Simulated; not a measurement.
What biaxial strain −2.00 %, plane normal [001], relaxed out of plane does to HgTe

The parent structure is HgTe in the zinc blende structure (space group F-43m, No. 216; a = 6.510 Å). Axes: x, y, z lie along the cube axes.

Modification: compressive biaxial strain of 2.00 % in the plane normal to [001], as in epitaxy on a mismatched substrate; the out-of-plane cell vector and the atoms relax.

Calculations: unnamed code, PBEsol, PAW, cutoff 420 eV, scalar-relativistic without spin-orbit coupling. Settings: 9×9×9 k-points, 0.05 eV Fermi–Dirac smearing.

The space group becomes I-4m2 (No. 119) (base: F-43m (No. 216)) and the shortest interatomic distance decreases by 0.011 Å (2.819 Å → 2.808 Å). The energy goes up by 3.4 meV/atom and the pressure (mean of the normal stresses, compression positive) goes from zero to 0.5 GPa. The band gap remains zero and the out-of-plane strain amounts to +2.77 % (rough). The mean in-plane stress (compression positive) is +0.8 GPa (rough).

Cost of the whole job for the changed cell (relaxation, final SCF and bands): around 40 core-seconds (rough).

A case with no gap was solved on a k-mesh chosen for an insulator, which is coarse for it. Without a gap, meshes like the base's 9×9×9 leave anisotropic stresses uncertain by several tenths of a GPa, and small strain energies with them. With Hg and Te present, leaving out spin-orbit coupling can change the band edges. Whether these cells are dynamically stable was not tested. All final runs are without spin polarisation. The zero gap of unstrained HgTe is a property of the material, a semimetal with inverted band order.
